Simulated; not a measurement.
# TaS₂ (R3m, No. 160, 3 atoms in the cell; start mp-10014; the 3R polytype, of trigonal-prismatic layers): properties by level of theory

| level (code) | equilibrium lattice constant a (Å) | lattice parameter c (Å) |
|---|---|---|
| PBE | 3.341 | 20.937 |
| PBEsol | (withheld) | 18.438 |
| PBE-D3(BJ) | 3.300 | 17.876 |
| PBE-D4 | (withheld) | (withheld) |

Problem. What belongs in the gaps?

Solution. 
- PBEsol, equilibrium lattice constant a (Å): 3.293
- PBE-D4, equilibrium lattice constant a (Å): 3.311
- PBE-D4, lattice parameter c (Å): 18.197

Caveats: the relaxation could not lower the start's symmetry, so the cell can be a saddle point above a distorted one (PBE, PBEsol, PBE-D3(BJ), PBE-D4). The program's density-functional and Hartree–Fock values are scalar-relativistic unless marked +SOC, with PAW data made under PBE.

A start named mp-… is a Materials Project structure, which need not be a measured phase.
